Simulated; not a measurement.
Functionals side by side, with their cost (level): ZnF₂ (P4_2/mnm, 6 atoms in the cell)

```xyz
6
Lattice="4.5858 0.0000 0.0000 0.0000 4.5858 0.0000 0.0000 0.0000 3.0549" Properties=species:S:1:pos:R:3 pbc="T T T"
Zn     2.2929     2.2929     1.5274
Zn     0.0000     0.0000     0.0000
F      3.1957     3.1957     0.0000
F      1.3902     1.3902     0.0000
F      3.6831     0.9028     1.5274
F      0.9028     3.6831     1.5274
```

Program: an electronic-structure code, default PAW files made with PBE; each row names its functional.

Base settings: basis.ecutwfc = 420 eV; kpoints.mp_grid.grid = 4 4 6; hamiltonian.xc = hse06; hamiltonian.pseudopotentials = {kind: paw} (the program's default PAW files); scf.occupations.method = fermi_dirac; scf.occupations.width = 0.01 eV.

Differences are taken from HSE06, a reference of convenience: it is no measurement, and no ranking of the functionals follows.

Core times come from one kind of shared machine and are given to one figure; runs under 30 s give none.

The starting cell comes from a database of computed structures (which also holds hypothetical and non-ambient phases and stackings), without a prior relaxation at this level. Its lattice was rescaled by a random factor within 2.5 % of one. In the base run, with a pressure of about 13 GPa the cell is away from its equilibrium volume at this level. The program's pressure includes its estimate of the finite-basis (Pulay) stress.

```
level  gap on the mesh less reference (eV)  pressure less reference (GPa)  largest difference in the force on any atom (eV/Å)  core time / reference (rough)
-----  -----------------------------------  -----------------------------  --------------------------------------------------  -----------------------------
PBE                                 -2.636                           4.63                                               0.050                              –
PBE0                                 0.750                          -0.24                                               0.000                              1
HSE06                                0.000                           0.00                                               0.000                              1
```

Keys are those of the program.
